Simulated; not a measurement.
**CdSe, element substitutions**

Start from CdSe in the zinc blende structure (space group F-43m, No. 216; a = 6.133 Å).

Each row replaces one element on all its sites; cell and atoms are relaxed.

The values are results of r2SCAN, no spin-orbit coupling, not measurements.

```csv
case,density,band gap
base,5.51 g/cm³,1.04 eV
Se → Pb,7.14 g/cm³,zero
Se → Br,4.12 g/cm³,zero
Cd → Zn,5.27 g/cm³,1.87 eV
```

Whether these cells are dynamically stable was not tested. As relaxed here, CdPb and CdBr are hypothetical phases, not in the database extracts checked. The final runs are not spin-polarised. An odd electron count without spin: CdBr.
